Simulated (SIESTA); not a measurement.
Input and output of a self-consistent single point for CdIn2O4 (Fd-3m, 14 atoms in the cell) (SIESTA).

Computed with GGA PBE, numerical atomic orbitals SZ, PseudoDojo PBE standard norm-conserving potentials (rewritten from UPF to PSML) (SIESTA).

```yaml
crystal:
  lattice:
    - [0.00000, 4.63684, 4.63684]
    - [4.63684, 0.00000, 4.63684]
    - [4.63684, 4.63684, 0.00000]
  atoms:
    - { symbol: Cd, position: [0.25000, 0.25000, 0.25000] }
    - { symbol: Cd, position: [0.00000, 0.00000, 0.00000] }
    - { symbol: In, position: [0.12500, 0.62500, 0.62500] }
    - { symbol: In, position: [0.62500, 0.62500, 0.12500] }
    - { symbol: In, position: [0.62500, 0.12500, 0.62500] }
    - { symbol: In, position: [0.62500, 0.62500, 0.62500] }
    - { symbol: O, position: [0.86175, 0.86175, 0.86175] }
    - { symbol: O, position: [0.83525, 0.38825, 0.38825] }
    - { symbol: O, position: [0.86175, 0.86175, 0.41475] }
    - { symbol: O, position: [0.38825, 0.83525, 0.38825] }
    - { symbol: O, position: [0.41475, 0.86175, 0.86175] }
    - { symbol: O, position: [0.38825, 0.38825, 0.38825] }
    - { symbol: O, position: [0.86175, 0.41475, 0.86175] }
    - { symbol: O, position: [0.38825, 0.38825, 0.83525] }
```

Reference input (self-consistent single point, DFT, GGA PBE, numerical atomic orbitals DZP, PseudoDojo PBE standard norm-conserving potentials (rewritten from UPF to PSML)): XC.functional = GGA; XC.authors = PBE; potentials = PseudoDojo PBE standard; PAO.BasisSize = DZP; PAO.EnergyShift = 0.01 Ry; MeshCutoff = 400 Ry; kgrid.MonkhorstPack = 5 5 5; OccupationFunction = FD; ElectronicTemperature = 10 K; MaxSCFIterations = 150; SCF.Mixer.Method = Pulay; SCF.Mixer.Weight = 0.2. This run's input differs from it in these lines:

```diff
@@ -37,3 +37,3 @@
 XC.authors                   PBE
-PAO.BasisSize                DZP
+PAO.BasisSize                SZ
 PAO.EnergyShift              0.01 Ry
```

Output, abridged:

```
        iscf     Eharris(eV)        E_KS(eV)     FreeEng(eV)     dDmax    Ef(eV) dHmax(eV)
   scf:    1   -20281.356810   -20334.077075   -20334.077075  1.809030 -5.401627  8.603753
   scf:    2   -20357.901943   -20347.069982   -20347.069982  0.183400 -5.247318  4.763323
   scf:    3   -20354.153997   -20352.785322   -20352.785337  0.304172 -4.182864  1.338913
   scf:    4   -20352.467477   -20352.793477   -20352.793477  0.093891 -4.569649  0.742285
   scf:    5   -20352.422612   -20352.793797   -20352.793857  0.101479 -4.155151  0.768300
   scf:    6   -20353.031941   -20352.944555   -20352.944555  0.046023 -4.357065  0.141357
   scf:    7   -20352.952050   -20352.949182   -20352.949182  0.006067 -4.361535  0.031211
   scf:    8   -20352.949077   -20352.949327   -20352.949327  0.003839 -4.368658  0.021492
   scf:    9   -20352.949494   -20352.949427   -20352.949427  0.001563 -4.364851  0.005282
   scf:   10   -20352.949437   -20352.949434   -20352.949434  0.000306 -4.364475  0.000191
   scf:   11   -20352.949434   -20352.949434   -20352.949434  0.000024 -4.364514  0.000178
   scf:   12   -20352.949434   -20352.949434   -20352.949434  0.000006 -4.364509  0.000101
SCF Convergence by DM+H criterion
max |DM_out - DM_in|         :     0.0000062735
max |H_out - H_in|      (eV) :     0.0001005742
SCF cycle converged after 12 iterations

Using DM_out to compute the final energy and forces

siesta: E_KS(eV) =           -20352.9494

siesta: E_KS - E_eggbox =    -20352.9494

siesta: Atomic forces (eV/Ang):
     1    0.000141    0.000141    0.000141
     2   -0.000141   -0.000141   -0.000141
     3   -0.000000    0.000000    0.000000
     4    0.000000    0.000000   -0.000000
     5    0.000000   -0.000000    0.000000
     6   -0.000000   -0.000000   -0.000000
     7   -0.035776   -0.035776   -0.035776
     8    0.036332   -0.036228   -0.036228
     9    0.036228    0.036228   -0.036332
    10   -0.036228    0.036332   -0.036228
    11   -0.036332    0.036228    0.036228
   [... lines left out ...]
siesta: FreeEng =    -20352.949434
   [... lines left out ...]
siesta:    -0.030886   -0.000030   -0.000030
siesta:    -0.000030   -0.030886   -0.000030
siesta:    -0.000030   -0.000030   -0.030886

siesta: Cell volume =        199.387023 Ang**3

siesta: Pressure (static):
siesta:                Solid            Molecule  Units
siesta:           0.00033639          0.00035270  Ry/Bohr**3
siesta:           0.03088605          0.03238313  eV/Ang**3
siesta:          49.48490046         51.88349732  kBar
```

The run converged in 12 iterations. Against the reference run the pressure goes from 2.11 to 4.95 GPa, the largest force goes from 0.109 to 0.063 eV/Å and the gap on the mesh goes from 1.015 to 0.109 eV.

The starting cell comes from a database of computed structures (which also holds hypothetical and non-ambient phases and stackings), without a prior relaxation at this level. Its lattice was rescaled by a random factor within 2.5 % of one. Values carry the incompleteness of an atom-centred basis.

Cost on one core of a shared machine: roughly 40 s.
